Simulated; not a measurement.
```yaml
crystal:
  lattice:
    - [8.03092, -0.01111, 0.01072]
    - [-0.01110, 8.01837, -0.01250]
    - [0.01072, -0.01251, 8.04455]
  atoms:
    - { symbol: K, position: [0.99641, 0.00324, 0.99876] }
    - { symbol: Na, position: [0.98658, 0.01826, 0.48615] }
    - { symbol: K, position: [0.99622, 0.50359, 0.99870] }
    - { symbol: Na, position: [0.98485, 0.51365, 0.48525] }
    - { symbol: Na, position: [0.48444, 0.01442, 0.98682] }
    - { symbol: K, position: [0.49580, 0.00415, 0.49884] }
    - { symbol: Na, position: [0.48564, 0.51835, 0.98580] }
    - { symbol: K, position: [0.49618, 0.50336, 0.49894] }
    - { symbol: Nb, position: [0.24203, 0.25904, 0.24388] }
    - { symbol: Ta, position: [0.24213, 0.25735, 0.74396] }
    - { symbol: Ta, position: [0.24554, 0.75863, 0.24431] }
    - { symbol: Nb, position: [0.23775, 0.75720, 0.74276] }
    - { symbol: Ta, position: [0.74110, 0.25450, 0.24365] }
    - { symbol: Nb, position: [0.74236, 0.26199, 0.74442] }
    - { symbol: Ta, position: [0.74485, 0.75490, 0.24461] }
    - { symbol: Nb, position: [0.73910, 0.76216, 0.74421] }
    - { symbol: O, position: [0.25541, 0.24562, 0.00661] }
    - { symbol: O, position: [0.25077, 0.24904, 0.50652] }
    - { symbol: O, position: [0.25695, 0.74921, 0.00653] }
    - { symbol: O, position: [0.25031, 0.74562, 0.50625] }
    - { symbol: O, position: [0.75097, 0.24484, 0.00642] }
    - { symbol: O, position: [0.75580, 0.24965, 0.50668] }
    - { symbol: O, position: [0.75028, 0.74923, 0.00673] }
    - { symbol: O, position: [0.75640, 0.74483, 0.50676] }
    - { symbol: O, position: [0.24935, 0.99812, 0.25761] }
    - { symbol: O, position: [0.25407, 0.99733, 0.75696] }
    - { symbol: O, position: [0.25369, 0.49804, 0.25386] }
    - { symbol: O, position: [0.25839, 0.49759, 0.76069] }
    - { symbol: O, position: [0.75770, 0.99831, 0.26143] }
    - { symbol: O, position: [0.75478, 0.99707, 0.75295] }
    - { symbol: O, position: [0.75338, 0.49806, 0.25693] }
    - { symbol: O, position: [0.75024, 0.49701, 0.75795] }
    - { symbol: O, position: [0.00315, 0.24999, 0.25864] }
    - { symbol: O, position: [0.00329, 0.24852, 0.75492] }
    - { symbol: O, position: [0.00279, 0.74528, 0.25801] }
    - { symbol: O, position: [0.00391, 0.74474, 0.75533] }
    - { symbol: O, position: [0.50277, 0.24561, 0.25497] }
    - { symbol: O, position: [0.50340, 0.24456, 0.75861] }
    - { symbol: O, position: [0.50262, 0.74936, 0.25618] }
    - { symbol: O, position: [0.50426, 0.74894, 0.75785] }
```

All values below come from PBE (plane waves to 420 eV, PAW). No spin–orbit coupling; the runs are not spin-polarised; PBE gaps are too small against experiment. Its k-point mesh 3×3×3, Fermi–Dirac width 0.01 eV.

Problem. Give the composition and order of this alloy cell, and its volume, bond lengths and gap.

Solution. A 40-atom cell of (K,Na)(Nb,Ta)O3 started in the perovskite structure, site fractions K 0.500, Na 0.500, Nb 0.500, Ta 0.500, short-range order -0.33 among the nearest mixed sites of the first mixed sublattice (0 is random, a negative value favours unlike neighbours), space group P1 at the end.
The volume per atom comes out as 12.95 Å³ and the K–O bonds (within 1.22 times the sum of covalent radii) is 2.849 Å on average, from 2.756 to 2.955 (48). The Nb–O bonds (within 1.22 times the sum of covalent radii) is 2.013 Å on average, from 1.883 to 2.145 (24) and the O–Ta bonds (within 1.22 times the sum of covalent radii) comes out as 2.012 Å on average, from 1.911 to 2.120 (24). The Na–O bonds (within 1.22 times the sum of covalent radii) is 2.697 Å on average, from 2.579 to 2.828 (21; the distance limit cuts through sodium's shell of twelve oxygens, so the farther ones are left out and the mean isn't that of the whole shell, as it is for K–O) and the PBE gap over the mesh and listed points off it is 2.34 eV.
